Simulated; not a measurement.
```yaml
crystal:
  lattice:
    - [4.41702, -4.41392, -4.41286]
    - [4.40909, 4.40749, 4.41135]
    - [4.41552, -4.41112, 4.40856]
  atoms:
    - { symbol: Ta, position: [0.75759, 0.99592, 0.74833] }
    - { symbol: Al, position: [0.75396, 0.24854, 0.99854] }
    - { symbol: Ta, position: [0.49559, 0.99729, 0.49850] }
    - { symbol: Ta, position: [0.75023, 0.50664, 0.24419] }
    - { symbol: Al, position: [0.49491, 0.24795, 0.75352] }
    - { symbol: Ta, position: [0.74781, 0.74776, 0.50014] }
    - { symbol: Ta, position: [0.24387, 0.00324, 0.25512] }
    - { symbol: Ta, position: [0.49657, 0.49625, 0.99999] }
    - { symbol: Al, position: [0.24783, 0.24795, 0.50782] }
    - { symbol: Ta, position: [0.49898, 0.74767, 0.25300] }
    - { symbol: Ta, position: [0.25232, 0.50245, 0.74945] }
    - { symbol: Al, position: [0.00740, 0.01356, 0.99334] }
    - { symbol: Al, position: [0.00277, 0.24779, 0.24162] }
    - { symbol: Ta, position: [0.24659, 0.74734, 0.00007] }
    - { symbol: Ta, position: [0.00555, 0.50204, 0.50350] }
    - { symbol: Ta, position: [0.00041, 0.74786, 0.75055] }
    - { symbol: C, position: [0.74455, 0.48860, 0.75407] }
    - { symbol: C, position: [0.75456, 0.75512, 0.00021] }
    - { symbol: C, position: [0.49566, 0.49036, 0.50364] }
    - { symbol: C, position: [0.75597, 0.00623, 0.24252] }
    - { symbol: C, position: [0.50088, 0.75260, 0.75008] }
    - { symbol: N, position: [0.74645, 0.24987, 0.50576] }
    - { symbol: C, position: [0.24368, 0.49097, 0.25462] }
    - { symbol: N, position: [0.50732, 0.01319, 0.99140] }
    - { symbol: C, position: [0.25111, 0.75107, 0.49817] }
    - { symbol: C, position: [0.50158, 0.25080, 0.24798] }
    - { symbol: C, position: [0.25141, 0.00602, 0.75255] }
    - { symbol: C, position: [0.99522, 0.48982, 0.00736] }
    - { symbol: C, position: [0.00008, 0.75271, 0.24599] }
    - { symbol: C, position: [0.24855, 0.24564, 0.99867] }
    - { symbol: C, position: [0.00378, 0.01057, 0.49505] }
    - { symbol: C, position: [0.99683, 0.24619, 0.75427] }
```

The numbers are results of PBE (plane waves to 420 eV, PAW), not measurements. Scalar-relativistic, without spin–orbit coupling; the runs are not spin-polarised. Its k-point mesh 5×5×5, Fermi–Dirac width 0.05 eV.

Question: Work out from the relaxed cell above the composition and order of this alloy, its volume per atom and its bond lengths.

Answer: A 32-atom cell of (Ta,Al)(N,C) started in the rock salt structure, site fractions Ta 0.688, Al 0.312, N 0.125, C 0.875, short-range order -0.07 among the nearest mixed sites of the first mixed sublattice (0 is random, a negative value favours unlike neighbours), space group P1 at the end.
```
Quantity                                                                                                                                                                                                                             Value
--------------------------------------------------------  --------------------------------------------------------------------------------------------------------------------------------------------------------------------------------
volume per atom                                                                                                                                                                                                                   10.73 Å³
C–Ta bonds (within 1.22 times the sum of covalent radii)                                                                                                                                      2.213 Å on average, from 2.141 to 2.282 (58)
Al–C bonds (within 1.22 times the sum of covalent radii)                                                                                                                                      2.174 Å on average, from 2.113 to 2.253 (26)
N–Ta bonds (within 1.22 times the sum of covalent radii)                                                                                                                                       2.265 Å on average, from 2.241 to 2.288 (8)
Al–N bonds (within 1.22 times the sum of covalent radii)                                                                                                                                       2.200 Å on average, from 2.140 to 2.305 (4)
check of the structure type                               still rock salt, slightly distorted: each atom keeps six neighbours of the other sublattice
```
